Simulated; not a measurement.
Consider this model of amorphous Ti₂₄Si₂₄. The frame is taken from the quench, at a set temperature of 300 K (mean kinetic temperature of the stretch 291 K), run with the CHGNet potential and a short-range wall. The volume is set by the preparation, not predicted. It is a model cell: composition and starting density were chosen by hand, and all elements were melted together. Levels lie close to the Fermi energy in this frame, and no moments were tried. The stretch lasted under a few ps.

```
CELL_PARAMETERS angstrom
      9.18599     0.00000     0.00000
      0.00000     9.18599     0.00000
      0.00000     0.00000     9.18599
ATOMIC_POSITIONS crystal
  Ti 0.88755 0.12700 0.75446
  Ti 0.79462 0.06147 0.07407
  Ti 0.27400 0.39496 0.20563
  Ti 0.51505 0.65790 0.04733
  Ti 0.24875 0.86055 0.06009
  Ti 0.56787 0.17734 0.23379
  Ti 0.56203 0.51255 0.32610
  Ti 0.72114 0.46010 0.82366
  Ti 0.59422 0.04257 0.56610
  Ti 0.88937 0.32619 0.26923
  Ti 0.69956 0.29879 0.52602
  Ti 0.95268 0.44650 0.57883
  Ti 0.43855 0.78259 0.56362
  Ti 0.99081 0.57336 0.04399
  Ti 0.60492 0.84598 0.30514
  Ti 0.98938 0.83276 0.24417
  Ti 0.03825 0.05533 0.49468
  Ti 0.67431 0.84448 0.82671
  Ti 0.83586 0.82757 0.55569
  Ti 0.17732 0.27555 0.73264
  Ti 0.12926 0.87533 0.73721
  Ti 0.45019 0.35142 0.94856
  Ti 0.31337 0.01010 0.32547
  Ti 0.29037 0.52882 0.52352
  Si 0.39848 0.90870 0.82000
  Si 0.26835 0.56493 0.99015
  Si 0.06958 0.10876 0.20558
  Si 0.92719 0.30020 0.98272
  Si 0.89683 0.67123 0.77277
  Si 0.81687 0.63317 0.33890
  Si 0.31525 0.14708 0.08803
  Si 0.41647 0.28147 0.43105
  Si 0.68829 0.59148 0.57385
  Si 0.48403 0.59469 0.77313
  Si 0.69433 0.41288 0.08983
  Si 0.13182 0.55729 0.77533
  Si 0.35963 0.70499 0.29625
  Si 0.16292 0.78926 0.47294
  Si 0.76648 0.76057 0.09050
  Si 0.13789 0.31343 0.43278
  Si 0.45636 0.32816 0.67672
  Si 0.51393 0.96262 0.04841
  Si 0.96478 0.86006 0.95406
  Si 0.79195 0.05636 0.35994
  Si 0.09731 0.09669 0.94016
  Si 0.62848 0.16124 0.82252
  Si 0.30704 0.04897 0.61308
  Si 0.06506 0.55219 0.33999
```

Level of theory: PBE, scalar-relativistic without spin-orbit coupling (plane waves to 420 eV, PAW). Sampling: one k-point at (1/4, 1/4, 1/4); Fermi-Dirac width 0.1 eV; no spin polarisation. One k-point is coarse where levels lie close to the Fermi energy, as here: forces can move by some tenths of an eV/Å on a denser mesh.

Question: What static pressure (without the ions' kinetic part) does the frame have on this sampling and cutoff?

Answer: -2.86 GPa

Question: Which atoms bear the largest forces, and how large is the r.m.s. force component?

Answer: Ti19 (1.50 eV/Å along [0.30, 0.67, -0.68]), Ti9 (1.35 eV/Å along [-0.87, -0.49, -0.11]), Ti23 (1.19 eV/Å along [0.09, -0.61, 0.78]), Ti22 (1.18 eV/Å along [0.73, 0.24, 0.63]), Si45 (1.12 eV/Å along [0.09, -0.90, -0.43]), Si48 (1.12 eV/Å along [0.53, 0.50, -0.69]), Si47 (1.06 eV/Å along [0.04, 0.25, -0.97]), Si40 (1.06 eV/Å along [0.07, -0.98, 0.19]). The r.m.s. component is 0.45 eV/Å.
